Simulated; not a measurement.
An input for Hf-slab alone, frozen as in the stack:

Input:
```yaml
crystal:
  lattice:
    - [3.159358741, 0.0, 0.0]
    - [-1.579679371, 2.73608493, 0.0]
    - [0.0, 0.0, 31.54]
  atoms:
    - { symbol: Hf, position: [0.0, 0.0, 0.468869617] }
    - { symbol: Hf, position: [0.666666667, 0.333333333, 0.54530282] }
    - { symbol: Hf, position: [0.0, 0.0, 0.628359022] }
    - { symbol: Hf, position: [0.666666667, 0.333333333, 0.703642219] }
  symmetry: { detect: true }
basis:
  ecutwfc: 420
  ecutrho_ratio: 4
  xc_grid: 2
kpoints:
  mp_grid: { grid: [15, 15, 1] }
hamiltonian:
  xc: pbe
  dispersion: d3bj
  pseudopotentials: { kind: paw }
scf:
  n_extra_bands: 21
  occupations: { method: fermi_dirac, width: 0.05 }
output:
  forces: true
  eigenvalues: true
efield:
  axis: 3
  dipole_correction: true
```

Computed with PBE+D3(BJ) (plane waves to 420 eV, PAW). Scalar-relativistic, without spin–orbit coupling. Its k-point mesh 15×15×1, Fermi–Dirac width 0.05 eV. A dipole correction is on.

Task: Write the closing report of this run, without the band table and long remarks, to eight decimals at most.

Result: 
```
SCF converged after 9 iterations
Free energy (F): -62884.912607 eV
Harris-Foulkes:  -62884.912607 eV  (|F-HF|=4.55e-8)
Internal energy: -62884.864338 eV  (E = F + TS)
E sigma→0 (E₀):  -62884.888472 eV
Entropy (-TS):   -0.048269 eV (-12.067 meV/atom)
Fermi energy:    3.637582 eV
Dipole field:    D = 0.000714 V/Å  (p = 0.001077 e·Å, saw-weighted, corrected)
Work function:   Φ+ = 4.3905 eV   Φ− = 4.4130 eV
Levels:          The Fermi level and band energies are counted from a zero that moves with the ramp; work functions are not
--- Per-component energies (eV) ---
  E_band       = -1542.239620
  E_kinetic    = 1699.251460
  E_local      = -305409.521380  (includes V_loc(G=0)·N_el)
  E_nonlocal   = -4976.972609
  E_hartree    = 151262.019514
  E_xc         = -1200.218553
  E_vxc        = -1064.307023  (∫ρ·V_xc dr)
  E_paw        = -27712.086858  (= ΣΔE_a)
  E_vpaw       = 5685.234366  (= ΣTr[D̂ρ^β])
  E_aug_tail   = -0.000005  (compensation charges beyond the density's cutoff)
  E_efield     = 0.000000  (sawtooth field / dipole correction)
  E_vefield    = -0.000673  (∫n·V_field dr)
  E_ewald      = 123454.021715
  E_disp       = -1.357622  (pairwise vdW)
  E_smearing   = -0.048269  (= −TS)
  E_closure    = 0.000000  (closes the sum)
  Σ components = -62884.912607   (vs F -62884.912607, Δ=0.00e0)
--- Forces (eV/Å), atoms counted from 1 ---
  atom   1  Hf    0.00000000     0.00000000     0.20734625
  atom   2  Hf     0.00000000     0.00000000    -0.24374256
  atom   3  Hf    0.00000000    0.00000000     0.03807512
  atom   4  Hf     0.00000000    0.00000000    -0.00163242
  max |Σ_I F_I| component: 4.64e-5 eV/Å
```

Cost: roughly 28 core-seconds.
